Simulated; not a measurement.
A geometry from early in the relaxation of the (221) surface of alpha tin in its 1x1 cell, outermost plane spacing 0.55 Å in the ideal cut.

```yaml
crystal:
  lattice:
    - [4.70718, 0.00000, 0.00000]
    - [0.00000, 14.12153, 0.00000]
    - [0.00000, 0.00000, 27.00000]
  atoms:
    - { symbol: Sn, position: [0.00000, 0.61111, 0.30481] }
    - { symbol: Sn, position: [0.50000, 0.72222, 0.32536] }
    - { symbol: Sn, position: [0.50000, 0.33333, 0.34590] }
    - { symbol: Sn, position: [0.00000, 0.44444, 0.36645] }
    - { symbol: Sn, position: [0.00000, 0.05556, 0.38700] }
    - { symbol: Sn, position: [0.50000, 0.16667, 0.40754] }
    - { symbol: Sn, position: [0.50000, 0.77778, 0.42809] }
    - { symbol: Sn, position: [0.00000, 0.88889, 0.44863] }
    - { symbol: Sn, position: [0.00000, 0.50000, 0.46918] }
    - { symbol: Sn, position: [0.50000, 0.61111, 0.48973] }
    - { symbol: Sn, position: [0.50000, 0.22222, 0.51027] }
    - { symbol: Sn, position: [0.00000, 0.33333, 0.53082] }
    - { symbol: Sn, position: [0.00000, 0.94444, 0.55137] }
    - { symbol: Sn, position: [0.50000, 0.05556, 0.57191] }
    - { symbol: Sn, position: [0.50000, 0.66667, 0.59246] }
    - { symbol: Sn, position: [0.00000, 0.77778, 0.61300] }
    - { symbol: Sn, position: [0.00000, 0.38889, 0.63355] }
    - { symbol: Sn, position: [0.50000, 0.50000, 0.65410] }
    - { symbol: Sn, position: [0.50000, 0.11111, 0.67464] }
    - { symbol: Sn, position: [0.00000, 0.22222, 0.69519] }
```

Set-up: 20 atoms, 10.5 Å thick at the start; mesh 8x3x1; 0.1 eV smearing; dipole correction on; one frame; start symmetry kept, larger cells not searched; no spin, no spin-orbit, no U.

Question: Which of the free atoms feel forces over three tenths of the largest in PBE, and what are they?

Answer: 

```tsv
atom	Fx (eV/Å)	Fy	Fz
Sn8	0.00	0.07	-0.18
Sn13	0.00	-0.07	0.18
Sn1	0.00	0.19	-0.05
Sn20	0.00	-0.19	0.05
Sn10	0.00	-0.10	-0.13
Sn11	0.00	0.10	0.13
Sn2	0.00	-0.15	-0.05
Sn6	0.00	-0.03	-0.16
Sn15	0.00	0.03	0.16
Sn19	0.00	0.15	0.05
Sn9	0.00	0.08	0.13
Sn12	0.00	-0.08	-0.13
Sn4	0.00	-0.09	-0.07
Sn17	0.00	0.09	0.07
Sn5	0.00	-0.10	-0.01
Sn16	0.00	0.10	0.01
```
